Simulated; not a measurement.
```xyz
18
Lattice="3.3930 0.0000 0.0000 -1.6965 2.9384 0.0000 0.0000 0.0000 25.0809" Properties=species:S:1:pos:R:3 pbc="T T T"
B      0.0000     0.0000     0.0033
As     0.0000     0.0000     2.1054
B      0.0000     3.9179     2.8053
As     0.0000     3.9179     4.8844
B      0.0000     1.9590     5.5796
As     0.0000     1.9590     7.6616
B      0.0000     0.0000     8.3571
As     0.0000     0.0000    10.4390
B      0.0000     3.9179    11.1344
As     0.0000     3.9179    13.2149
B      0.0000     1.9590    13.9118
As     0.0000     1.9590    16.0122
B      0.0000     3.9179    16.7143
As     0.0000     3.9179    18.8109
B      0.0000     1.9590    19.5125
As     0.0000     1.9590    21.6110
B      0.0000     3.9179    22.3110
As     0.0000     3.9179    24.3886
```

All values below come from PBE (plane waves to 420 eV, PAW). Scalar-relativistic, without spin–orbit coupling; PBE gaps are too small against experiment. Its k-point mesh 9×9×2, Fermi–Dirac width 0.01 eV.

### Question
Which polytype is this, and how does it compare with the cubic form?

### Answer
BAs 9H (hcccchhhc), stacking ACBACBCBC, hexagonality 44 %, space group P3m1 (a stacking that need not occur in nature); +3.0 meV/atom against 3C, layer spacing over a = 0.8213 (ideal 0.8165).
